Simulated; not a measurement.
# Habitual settings against a tight run: HfZn₂ (Fd-3m, 6 atoms in the cell)

Self-consistent single point.

```yaml
crystal:
  lattice:
    - [0.00000, 3.55454, 3.55454]
    - [3.55454, 0.00000, 3.55454]
    - [3.55454, 3.55454, 0.00000]
  atoms:
    - { symbol: Hf, position: [0.75000, 0.75000, 0.75000], spin: 1.0 }
    - { symbol: Hf, position: [0.50000, 0.50000, 0.50000], spin: 1.0 }
    - { symbol: Zn, position: [0.12500, 0.12500, 0.62500] }
    - { symbol: Zn, position: [0.12500, 0.62500, 0.12500] }
    - { symbol: Zn, position: [0.12500, 0.12500, 0.12500] }
    - { symbol: Zn, position: [0.62500, 0.12500, 0.12500] }
```
(The spins are starting values, not results.)

Method of the run: PBEsol, default PAW files made with PBE (plane waves).

Base settings: basis.ecutwfc = 420 eV; kpoints.mp_grid.grid = 7 7 7; hamiltonian.xc = pbesol; hamiltonian.pseudopotentials = {kind: paw} (the program's default PAW files); magnetization.spin_polarized = true; scf.occupations.method = cold; scf.occupations.width = 0.05 eV.

Tight run (finer mesh or higher cutoff; not a proven limit): basis.ecutwfc: 420 eV → 590 eV; kpoints.mp_grid.grid: 7 7 7 → 10 10 10; scf.convergence.dr2_threshold: default (1e-07 eV) → 1e-09 eV. It gave Fermi level (on the code's own zero) 17.27 eV; pressure 7.21 GPa; size of the cell's spin moment 1.28 μB.

Quick runs, as changes from the base:
- A: the base itself
- B: basis.ecutwfc: 420 eV → 295 eV; kpoints.mp_grid.grid: 7 7 7 → 8 8 8
- C: basis.ecutwfc: 420 eV → 210 eV; kpoints.mp_grid.grid: 7 7 7 → 8 8 8; hamiltonian.xc: pbesol → lda; scf.occupations.width: 0.05 eV → 0.272 eV [LDA (PW92)]
- D: basis.ecutwfc: 420 eV → 335 eV; kpoints.mp_grid.grid: 7 7 7 → 6 6 6; hamiltonian.xc: pbesol → lda; scf.occupations.width: 0.05 eV → 0.5 eV [LDA (PW92)]

Energies are extrapolated to zero smearing width, which holds to low order in the width alone.

Dashes: energy of C, D, another energy zero.

† marks runs with another functional, U, potentials or spin treatment: their distance from the tight run is not a convergence error alone.

The count of work is k-points × plane waves × bands × iterations; it is no time. 

Pressures in the table are the program's without its Pulay estimate, at a fixed set of plane waves; the tight run's value above holds the estimate.

The starting cell comes from a database of computed structures (which also holds hypothetical and non-ambient phases and stackings), without a prior relaxation at this level. Its lattice was rescaled by a random factor within 2.5 % of one. The magnetic order is the one reached from the typed start; others were not searched systematically. In the base run, with a pressure of about 7 GPa the cell is away from its equilibrium volume at this level.

```tsv
run	energy less tight (meV/atom)	pressure less tight (GPa)	size of the net moment less tight (μB/atom)	count of work / tight
A	-0.3	-0.03	0.03	0.25
B	166.1	-15.72	0.03	0.22
C†	–	-229.60	-0.21	0.12
D†	–	-7.55	-0.21	0.16
```

Among the runs at the tight run's level, the energy misses run from 0.3 to 166.1 meV/atom.

Left out of this page: 1 run of the series outside the window shown, repeating another row's setting, or not comparable; 1 run of the series with a known weakness of the program.

Keys are those of the program.
